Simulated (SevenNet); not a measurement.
**Rutile ZnF2**

The numbers are results of the machine-learned potential SevenNet-l3i5 (trained on PBE and PBE+U data), not measurements.

Cell (relaxed at this level):

```
CELL_PARAMETERS angstrom
      4.79744     0.00000     0.00000
      0.00000     4.79744     0.00000
      0.00000     0.00000     3.18773
ATOMIC_POSITIONS crystal
  Zn 0.00000 0.00000 0.00000
  Zn 0.50000 0.50000 0.50000
  F  0.30435 0.30435 0.00000
  F  0.80435 0.19565 0.50000
  F  0.19565 0.80435 0.50000
  F  0.69565 0.69565 0.00000
```

```yaml
lattice_constant_a: 4.797 Å
c axis length: 3.188 Å
```

Measured, for comparison: lattice constant a 4.704 Å, lattice parameter c 3.134 Å (room temperature, no zero-point or thermal correction; as tabulated in Kurzydłowski et al. (2020), arXiv:1912.01850). Computed (rounded) less measured: lattice constant a +2.0 %, lattice parameter c +1.7 %.

A machine-learned potential is trained on density-functional data: it inherits that level's misses and adds fitting errors of its own.

Note: this model's volume lies 6 % above that of the starting cell (a measured, published or database cell).
